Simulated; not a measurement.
Consider this model of liquid or glassy (it is in mid-quench) Sr₁₈Ti₁₈O₅₄. The frame is taken from the quench, at a set temperature of 1215 K (mean kinetic temperature of the ramp that ends there 1250 K), run with the CHGNet potential and a short-range wall. O atoms were pushed apart under 1.9 Å during the dynamics, to hinder bonds among them. The volume is set by the preparation, not predicted. It is a model cell: composition and starting density were chosen by hand, and all elements were melted together. The stretch lasted under a few ps.

```
SrTiO3
1.0
   10.78154     0.00000     0.00000
    0.00000    10.78154     0.00000
    0.00000     0.00000    10.78154
Sr Ti O
18 18 54
Direct
  0.52592   0.95403   0.27132
  0.43095   0.41444   0.28480
  0.57284   0.65539   0.47451
  0.26628   0.43065   0.84222
  0.27480   0.81035   0.95906
  0.07666   0.95748   0.64846
  0.77170   0.08162   0.75626
  0.30755   0.74483   0.31959
  0.11103   0.32226   0.20239
  0.81887   0.21937   0.19022
  0.77899   0.53069   0.09329
  0.57008   0.96205   0.55878
  0.80274   0.72887   0.73738
  0.33155   0.70281   0.62753
  0.59094   0.31796   0.94175
  0.00497   0.27723   0.58929
  0.88476   0.86955   0.05755
  0.11702   0.96721   0.25172
  0.02394   0.58214   0.80579
  0.05658   0.10036   0.94161
  0.61801   0.96295   0.94731
  0.81204   0.75164   0.29429
  0.86326   0.49296   0.39448
  0.91427   0.36030   0.88295
  0.72183   0.41928   0.63382
  0.47179   0.28031   0.62786
  0.30816   0.16869   0.02540
  0.09868   0.61887   0.11781
  0.30726   0.14784   0.45731
  0.37108   0.05928   0.78935
  0.64057   0.25800   0.43580
  0.23445   0.44451   0.49720
  0.85078   0.99408   0.41287
  0.53337   0.66326   0.82828
  0.04352   0.65912   0.54599
  0.54235   0.72454   0.10273
  0.73845   0.59346   0.33480
  0.41869   0.84451   0.12309
  0.29767   0.91704   0.76822
  0.00298   0.73665   0.70486
  0.56437   0.40188   0.52474
  0.12410   0.61801   0.93667
  0.15996   0.75806   0.17424
  0.76525   0.90281   0.88255
  0.96993   0.17620   0.80547
  0.70163   0.79500   0.14946
  0.97341   0.11491   0.36198
  0.53593   0.79546   0.92140
  0.02594   0.39436   0.00861
  0.62533   0.52974   0.73386
  0.48067   0.19599   0.43776
  0.17123   0.11049   0.09352
  0.22929   0.17994   0.86242
  0.63078   0.05311   0.08478
  0.14089   0.79252   0.49834
  0.80522   0.35034   0.49955
  0.72784   0.11247   0.38865
  0.34813   0.53361   0.44119
  0.76780   0.33351   0.75880
  0.39623   0.10945   0.62016
  0.80886   0.56476   0.58736
  0.93277   0.10208   0.04240
  0.49331   0.62059   0.21413
  0.04757   0.47239   0.49641
  0.45713   0.30668   0.78811
  0.65242   0.21704   0.60981
  0.67537   0.32744   0.29197
  0.54778   0.00210   0.78703
  0.92702   0.67080   0.38056
  0.62395   0.60324   0.98046
  0.93897   0.67991   0.14990
  0.24179   0.30648   0.38134
  0.31988   0.02647   0.33881
  0.19611   0.51884   0.22925
  0.43809   0.81179   0.45717
  0.72818   0.86296   0.41040
  0.42451   0.04755   0.96276
  0.91639   0.43502   0.24681
  0.16178   0.12893   0.53877
  0.86000   0.99994   0.57978
  0.86526   0.54459   0.87402
  0.08197   0.94607   0.89982
  0.37324   0.63593   0.83263
  0.90874   0.89574   0.27515
  0.79382   0.32961   0.00060
  0.05014   0.41859   0.76152
  0.16395   0.59319   0.67006
  0.39978   0.31414   0.07114
  0.29985   0.33716   0.62771
  0.56470   0.75257   0.68713
```

Calculation: PBE, scalar-relativistic without spin-orbit coupling (plane waves to 420 eV, PAW). Sampling: the zone centre alone; Fermi-Dirac width 0.1 eV; no spin polarisation.

**Question.** What static pressure (without the ions' kinetic part) does the frame have on this sampling and cutoff?

**Answer.** 67.2 kbar

**Question.** Which atoms bear the largest forces, and how large is the r.m.s. force component?

**Answer.** Ti32 (5.30 eV/Å along [-0.58, -0.76, 0.29]), O48 (5.19 eV/Å along [-0.02, 0.82, 0.57]), O69 (5.12 eV/Å along [0.70, -0.14, 0.70]), Ti34 (4.69 eV/Å along [0.57, -0.73, -0.37]), Ti27 (4.24 eV/Å along [0.78, 0.10, -0.62]), O59 (4.10 eV/Å along [0.62, -0.37, 0.69]), Ti21 (3.86 eV/Å along [-0.74, -0.66, -0.14]), Sr13 (3.78 eV/Å along [-1.00, -0.06, 0.02]). The r.m.s. component is 1.28 eV/Å.
